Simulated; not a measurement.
# Ta2O5 (space group Pmmm, No. 47; a cell from a computed database, its experimental status unchecked)

```cif
data_O5Ta2
_chemical_formula_sum 'Ta2 O5'
_space_group_name_H-M_alt 'Pmmm'
_space_group_IT_number 47
_space_group_name_Hall '-P 2 2'
_cell_length_a 3.67004
_cell_length_b 3.85904
_cell_length_c 6.43317
_cell_angle_alpha 90.000
_cell_angle_beta 90.000
_cell_angle_gamma 90.000
loop_
_atom_site_label
_atom_site_type_symbol
_atom_site_symmetry_multiplicity
_atom_site_Wyckoff_symbol
_atom_site_fract_x
_atom_site_fract_y
_atom_site_fract_z
_atom_site_occupancy
Ta1 Ta 1 d 0.50000 0.00000 0.50000 1
Ta2 Ta 1 a 0.00000 0.00000 0.00000 1
O1 O 1 h 0.50000 0.50000 0.50000 1
O2 O 2 q 0.00000 0.00000 0.32075 1
O3 O 1 e 0.00000 0.50000 0.00000 1
O4 O 1 b 0.50000 0.00000 0.00000 1
```

Computed with DFT with PBEsol, PAW potentials and a 420 eV plane-wave cutoff, without spin-orbit coupling. Settings: 9×9×5 k-points, 0.05 eV Fermi–Dirac smearing.

```yaml
volume_per_atom: 13.02 Å³
density: 8.05 g/cm³
band_gap: 0.32 eV, indirect, from the S–R line (0.67 of the way to R) → X
total_energy: -3203.187 eV/atom (σ→0; compares only within this code and set-up)
```

Spin-orbit coupling, missing from the scalar runs, can matter with Ta. Whether these cells are dynamically stable was not tested.
